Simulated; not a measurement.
Worked sum: energy of the reaction between neutral defects in SiC (3C, zinc blende, F-43m)

Subject: the energy of the reaction between neutral defects in SiC (3C, zinc blende, F-43m). Reaction: 63 SiC (3C, zinc blende) → cell A + cell B. Negative: the products are lower in energy.

A: a supercell of 64 sites of SiC (3C, zinc blende, F-43m) with one empty C site amid 4 Si, in a structure that keeps the site's tetrahedral symmetry (P-43m), without the Jahn–Teller distortion known for this vacancy; spin state with PBE: run without spin.

B: a supercell of 64 sites of SiC (3C, zinc blende, F-43m) with one empty Si site amid 4 C; spin state with PBE: moments up on 3 and down on 1 atoms, net moment 2.0 μB a cell.

The program with PAW potentials; structures come from PBE relaxations, nuclei static, no net charge. The program runs with its default PAW set. Other levels take these structures. The lattices are those relaxed with PBE, so at other levels the solids can be strained, which adds to the spread. Larger cells are relaxed from a start prepared with the learned potential CHGNet, on a coarser mesh till forces fall under 0.03 eV/Å, which some starts already meet. A dispersion term (D3(BJ), or D4 for r2SCAN) was computed beside these levels and is taken off wherever the name lacks it. Spin states are those reached from the starting moments, not proven ground states.

Total energies of the cells in eV, at zero smearing width. They compare only within one column; the weights balance every element.

| cell | atoms | weight | r2SCAN | PBE+D3(BJ) |
|---|---|---|---|---|
| A: SiC:V_C | 63 | +1 | -28265.47707 | -28152.22545 |
| B: SiC:V_Si | 63 | +1 | -27875.92921 | -27764.10641 |
| SiC (3C, zinc blende) | 64 | −63/32 | -28522.56858 | -28408.11706 |

r2SCAN: (-28265.47707) + (-27875.92921) − 63/32 × (-28522.56858) = 12.401 eV.

PBE+D3(BJ): (-28152.22545) + (-27764.10641) − 63/32 × (-28408.11706) = 12.149 eV.

What follows from the r2SCAN value: Per mole of the reaction as written, 12.401 eV × 96.485 = 1196.5 kJ.
